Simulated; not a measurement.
Take NiO in the rock salt structure (space group Fm-3m, No. 225; a = 4.1886 Å; ferromagnetic) as the base.

Structures relaxed with r2SCAN (PAW, scalar-relativistic without spin-orbit coupling).

Base:

Simulated powder pattern, Cu Kα, λ = 1.54184 Å (kinematic, ideal powder, no thermal factors, no anomalous dispersion; the 8 strongest lines at most, above 2 %, up to 2θ = 90°):

```csv
2θ (°),I/Imax (%),hkl
37.18,75,(111)
43.20,100,(200)
62.74,58,(220)
75.24,29,(311)
79.22,18,(222)
```

It is then changed as follows: the cell is scaled by 0.9921 in all directions, atoms relaxed at fixed cell.

Task: How do the reflections move or split?

Result: 
Simulated powder pattern, Cu Kα, λ = 1.54184 Å (kinematic, ideal powder, no thermal factors, no anomalous dispersion; the 8 strongest lines at most, above 2 %, up to 2θ = 90°):

```csv
2θ (°),I/Imax (%),hkl
37.49,76,(111)
43.56,100,(200)
63.30,57,(220)
75.95,29,(311)
79.98,18,(222)
```

The indices refer to the base's conventional cell; one index is shown for lines that coincide.

The scaled cell carries an imposed strain; the base is relaxed at zero pressure. No phonon test of stability was made. No Hubbard U is applied and the magnetic state is the run's own (NiO ferromagnetic); other magnetic orders, which need larger cells, were not tried and can change the gap. In its common phase, real NiO is an antiferromagnetic insulator at low temperature.
